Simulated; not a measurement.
A structure of (ZnS)14/(CdS)6 wurtzite (0001) superlattice on ZnS (ZnS held in this type, which need not be the stable form) off equilibrium:

```yaml
crystal:
  lattice:
    - [3.84492, 0.00000, 0.00000]
    - [-1.92246, 3.32980, 0.00000]
    - [0.00000, 0.00000, 65.85448]
  atoms:
    - { symbol: Zn, position: [0.33333, 0.66667, 0.00000] }
    - { symbol: S, position: [0.33333, 0.66667, 0.03599] }
    - { symbol: Zn, position: [0.66667, 0.33333, 0.04786] }
    - { symbol: S, position: [0.66667, 0.33333, 0.08386] }
    - { symbol: Zn, position: [0.33333, 0.66667, 0.09573] }
    - { symbol: S, position: [0.33333, 0.66667, 0.13172] }
    - { symbol: Zn, position: [0.66667, 0.33333, 0.14359] }
    - { symbol: S, position: [0.66667, 0.33333, 0.17959] }
    - { symbol: Zn, position: [0.33333, 0.66667, 0.19146] }
    - { symbol: S, position: [0.33333, 0.66667, 0.22745] }
    - { symbol: Zn, position: [0.66667, 0.33333, 0.23932] }
    - { symbol: S, position: [0.66667, 0.33333, 0.27532] }
    - { symbol: Zn, position: [0.33333, 0.66667, 0.28719] }
    - { symbol: S, position: [0.33333, 0.66667, 0.32318] }
    - { symbol: Zn, position: [0.66667, 0.33333, 0.33505] }
    - { symbol: S, position: [0.66667, 0.33333, 0.37104] }
    - { symbol: Zn, position: [0.33333, 0.66667, 0.38291] }
    - { symbol: S, position: [0.33333, 0.66667, 0.41891] }
    - { symbol: Zn, position: [0.66667, 0.33333, 0.43078] }
    - { symbol: S, position: [0.66667, 0.33333, 0.46677] }
    - { symbol: Zn, position: [0.33333, 0.66667, 0.47864] }
    - { symbol: S, position: [0.33333, 0.66667, 0.51464] }
    - { symbol: Zn, position: [0.66667, 0.33333, 0.52651] }
    - { symbol: S, position: [0.66667, 0.33333, 0.56250] }
    - { symbol: Zn, position: [0.33333, 0.66667, 0.57437] }
    - { symbol: S, position: [0.33333, 0.66667, 0.61036] }
    - { symbol: Zn, position: [0.66667, 0.33333, 0.62223] }
    - { symbol: S, position: [0.66667, 0.33333, 0.65823] }
    - { symbol: Cd, position: [0.33333, 0.66667, 0.67186] }
    - { symbol: S, position: [0.33333, 0.66667, 0.71321] }
    - { symbol: Cd, position: [0.66667, 0.33333, 0.72685] }
    - { symbol: S, position: [0.66667, 0.33333, 0.76820] }
    - { symbol: Cd, position: [0.33333, 0.66667, 0.78183] }
    - { symbol: S, position: [0.33333, 0.66667, 0.82318] }
    - { symbol: Cd, position: [0.66667, 0.33333, 0.83682] }
    - { symbol: S, position: [0.66667, 0.33333, 0.87816] }
    - { symbol: Cd, position: [0.33333, 0.66667, 0.89180] }
    - { symbol: S, position: [0.33333, 0.66667, 0.93315] }
    - { symbol: Cd, position: [0.66667, 0.33333, 0.94678] }
    - { symbol: S, position: [0.66667, 0.33333, 0.98813] }
```

Level of theory: PBE (plane waves to 420 eV, PAW). Spin–orbit coupling is left out. Its k-point mesh 9×9×1, Fermi–Dirac width 0.01 eV.

What forces act on the atoms (eV/Å, in the order given), and what is the pressure?


```tsv
atom	Fx	Fy	Fz
Zn1	0.000	0.000	-0.076
S2	0.000	0.000	0.072
Zn3	0.000	0.000	-0.064
S4	0.000	0.000	0.061
Zn5	0.000	0.000	-0.060
S6	0.000	0.000	0.060
Zn7	0.000	0.000	-0.060
S8	0.000	0.000	0.060
Zn9	0.000	0.000	-0.060
S10	0.000	0.000	0.060
Zn11	0.000	0.000	-0.060
S12	0.000	0.000	0.060
Zn13	0.000	0.000	-0.060
S14	0.000	0.000	0.060
Zn15	0.000	0.000	-0.060
S16	0.000	0.000	0.060
Zn17	0.000	0.000	-0.060
S18	0.000	0.000	0.060
Zn19	0.000	0.000	-0.060
S20	0.000	0.000	0.060
Zn21	0.000	0.000	-0.061
S22	0.000	0.000	0.061
Zn23	0.000	0.000	-0.063
S24	0.000	0.000	0.063
Zn25	0.000	0.000	-0.068
S26	0.000	0.000	0.083
Zn27	0.000	0.000	-0.065
S28	0.000	0.000	-0.913
Cd29	0.000	0.000	1.426
S30	0.000	0.000	-1.423
Cd31	0.000	0.000	1.405
S32	0.000	0.000	-1.394
Cd33	0.000	0.000	1.389
S34	0.000	0.000	-1.385
Cd35	0.000	0.000	1.384
S36	0.000	0.000	-1.383
Cd37	0.000	0.000	1.384
S38	0.000	0.000	-1.409
Cd39	0.000	0.000	1.418
S40	0.000	0.000	-0.444
```

Pressure: 3.41 GPa.
